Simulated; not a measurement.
Li2O2 (P6₃/mmc, No. 194), treated with r²SCAN (plane waves, PAW).

Settings: plane-wave cutoff 560 eV, 12×12×6 k mesh (along the axes of the cell as run), Fermi–Dirac smearing 0.01 eV, scalar-relativistic PAW data made under PBE.

Cell (relaxed at this level):

LiO has the hexagonal space group P6₃/mmc (No. 194), Pearson symbol hP8. Cell: a = b = 3.1118 Å, c = 7.5952 Å, α = β = 90.00°, γ = 120.00°. Li1 on 2c has 6 O at 1.952 Å. Li2 on 2a is surrounded by 6 O at 2.125 Å (octahedral). O on 4f has 1 O at 1.528 Å and 3 Li at 1.952 Å and 3 Li at 2.125 Å. (Neighbours: up to the widest gap in distance over summed covalent radii, below 1.35, at either atom; cation-cation and far metal-metal contacts left out.)

**Question.** Estimate the band gap and bulk modulus B0 that the calculation returns.

**Answer.** 
- band gap: 2.83 eV (on the SCF k mesh)
- bulk modulus B0: 80.8 GPa

Note: the relaxation could not lower the start's symmetry, so the cell can be a saddle point above a distorted one; the bulk modulus is −V dP/dV from two relaxed cells at ±2 % in volume.

The result took very roughly 2.3 core-minutes.

The program is a first-principles code.
